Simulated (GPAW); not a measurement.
# Short convergence ladders for a (001) slab of Zr (cut from a parent of space group no. 194; 2 atoms in the cell)

```xyz
2
Lattice="3.2462 0.0000 0.0000 -1.6231 2.8112 0.0000 0.0000 0.0000 16.5878" Properties=species:S:1:pos:R:3 pbc="T T T"
Zr     1.6231     0.9371     7.0000
Zr     0.0000     1.8742     9.5878
```

Base method: PBE, GPAW PAW datasets PBE (gpaw-data 1.0.1) (plane waves; GPAW).

Base settings: mode = pw; ecut = 600 eV; xc = PBE; kpts = 5 5 1; mesh shift (steps) = 0 0 0; occupations.name = methfessel-paxton; occupations.width = 0.1 eV; occupations.order = 0; nbands = -10; convergence.forces = 0.001 eV/Å.

The count of work is k-points × plane waves × bands × iterations; it is no time. Core times come from one kind of shared machine, to one figure; runs under 30 s give none.

**The vacuum**

The mesh stays at the base's, so the ladder's end is converged at best in this setting alone.

Only quantities that move along the ladder and can be compared are tabulated.

| vacuum between outermost atoms (Å) | free energy less the last step's (meV/atom) | largest difference of a force vector from the last step's (eV/Å) | count of work / last |
|---|---|---|---|
| 3.0 | -765.03 | 1.524 | 0.16 |
| 4.0 | -230.71 | 0.823 | 0.19 |
| 5.0 | -39.24 | 0.271 | 0.22 |
| 6.0 | 5.77 | 0.128 | 0.24 |
| 7.0 | 11.65 | 0.054 | 0.30 |
| 8.0 | 5.34 | 0.002 | 0.35 |
| 10.0 | 0.71 | 0.001 | 0.44 |
| 12.0 | 0.06 | 0.000 | 0.43 |
| 14.0 | 0.00 | 0.000 | 0.56 |
| 17.0 | -0.01 | 0.000 | 0.60 |
| 20.0 | 0.00 | 0.000 | 0.69 |
| 25.0 | 0.00 | 0.000 | 0.85 |
| 30.0 | 0.00 | 0.000 | 1.0 |

Smallest vacuum between outermost atoms (Å) that holds the free energy within 2 meV/atom of the last step, with all finer ones: 10.0, at 0.44 of the last step's count of work; the step before is off by 5.3 meV/atom.

Smallest vacuum between outermost atoms (Å) that holds the forces within 0.02 eV/Å of the last step, with all finer ones: 8.0, at 0.35 of the last step's count of work; the step before is off by 0.054 eV/Å.

**The k-point mesh**

Only quantities that move along the ladder and can be compared are tabulated.

| kpts | free energy less the last step's (meV/atom) | largest difference of a force vector from the last step's (eV/Å) | count of work / last | core time / last (rough) |
|---|---|---|---|---|
| 2 2 1 | -922.09 | 2.749 | 0.023 | – |
| 3 3 1 | 133.39 | 0.206 | 0.040 | – |
| 4 4 1 | 43.18 | 0.441 | 0.053 | – |
| 5 5 1 | -55.11 | 0.041 | 0.069 | – |
| 6 6 1 | -1.81 | 0.092 | 0.096 | – |
| 7 7 1 | 21.34 | 0.044 | 0.079 | – |
| 9 9 1 | -7.72 | 0.026 | 0.15 | 0.2 |
| 10 10 1 | 0.62 | 0.014 | 0.17 | 0.2 |
| 12 12 1 | -0.95 | 0.011 | 0.21 | 0.2 |
| 14 14 1 | 1.84 | 0.016 | 0.28 | 0.3 |
| 19 19 1 | -0.56 | 0.007 | 0.57 | 0.6 |
| 26 26 1 | -0.02 | 0.003 | 0.85 | 1 |
| 30 30 1 | 0.00 | 0.000 | 1.0 | 1 |

Coarsest kpts that holds the forces within 0.02 eV/Å of the last step, with all finer ones: 10 10 1, at 0.17 of the last step's count of work and about 0.2 of the last step's time; the step before is off by 0.026 eV/Å.

Coarsest kpts that holds the free energy within 2 meV/atom of the last step, with all finer ones: 10 10 1, at 0.17 of the last step's count of work and about 0.2 of the last step's time; the step before is off by 7.7 meV/atom.

**The plane-wave cutoff**

The mesh stays at the base's, so the ladder's end is converged at best in this setting alone.

Only quantities that move along the ladder and can be compared are tabulated.

| ecut | free energy less the last step's (meV/atom) | count of work / last | core time / last (rough) |
|---|---|---|---|
| 300 eV | 162.62 | 0.14 | – |
| 360 eV | 103.89 | 0.18 | – |
| 420 eV | 50.65 | 0.20 | – |
| 510 eV | 11.93 | 0.30 | 0.5 |
| 600 eV | 1.97 | 0.41 | – |
| 720 eV | 0.15 | 0.51 | 0.7 |
| 900 eV | 0.02 | 0.68 | 0.9 |
| 1200 eV | 0.00 | 1.0 | 1 |

Coarsest ecut that holds the free energy within 5 meV/atom of the last step, with all finer ones: 600 eV, at 0.41 of the last step's count of work; the step before is off by 12 meV/atom.

On the base run: the starting cell has typed, rounded lattice constants, without a prior relaxation at this level. The slab is cut from that crystal, and its faces are unrelaxed. Its lattice was rescaled by up to half a per cent. Without a gap this mesh is coarse (it stands for a supercell whose shortest in-plane vector is 16 Å).

Left out of this page: 1 run of the series outside the window shown, repeating another row's setting, or not comparable.
